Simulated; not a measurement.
Base system: SnTe in the rock salt structure (space group Fm-3m, No. 225; a = 6.409 Å). Axes: x, y, z lie along the cube axes.

Level of theory: PBE (plane waves to 420 eV, PAW, no spin-orbit coupling).

Before the change:

The band gap is 0.05 eV and the shortest interatomic distance is 3.205 Å. The pressure is 0.0 GPa.

Modification: tensor shear ε_xy = +0.29 % (engineering shear γ = 0.0058), atoms relaxed at fixed cell.

**Question.** Predict the new band gap, shortest interatomic distance and pressure.

**Answer.** The band gap changes from 0.05 eV to zero; the shortest interatomic distance is still 3.205 Å; the pressure (mean of the normal stresses, compression positive) stays 0.0 GPa.

Spin-orbit coupling, missing from the scalar runs, can matter with Te. The cells carry an imposed strain or load. Stability against distortions was not tested. The final runs are not spin-polarised. Gaps under 0.05 eV, about the width of the smearing, are given as zero. The zero or small gap of SnTe can change with the level of theory.

The program is an electronic-structure code.
